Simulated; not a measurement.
**NH3 on the 1x1 (111) surface of fcc Cu, one in a 2x2 cell, started at the site 'bridge Cu-Cu (span 2.6 Å)'**

Level of theory: PBE (plane waves to 420 eV, PAW).

Set-up: 20 atoms, 6.2 Å thick at the start under the adsorbate (thin: gaps and levels are the slab's own); mesh 6x6x1; 0.1 eV smearing; dipole correction on; 8 atoms held, the rest relaxed; no symmetry held; no spin, no spin-orbit, no U, no dispersion correction. At the end it is bonded to Cu. In PBE it is, or lies within 0.03 eV of, the lowest of the starts that converged.

The adsorption energy against NH3(g) comes out as -25 kJ/mol and the work function of the top face is 2.38 eV. The change of the work function is -2.39 eV, the change of the step from the bottom to the top vacuum level, against the clean slab is -2.38 eV and the energy released by relaxation is 0.34 eV. The height of the binding atom over the mean of the host atoms within 0.3 Å of the top one comes out as 2.308 Å. The nearest host atoms of the binding atom comes out as Cu at 2.16 Å, Cu at 3.48 Å, Cu at 3.48 Å. The largest move of a host atom is 0.15 Å, the note is in the relaxation the adsorbate left its starting site by 1.3 Å and the cost is around 30 core-minutes (rough).

A negative adsorption energy means that the adsorbate is more stable on the surface than in its reference.
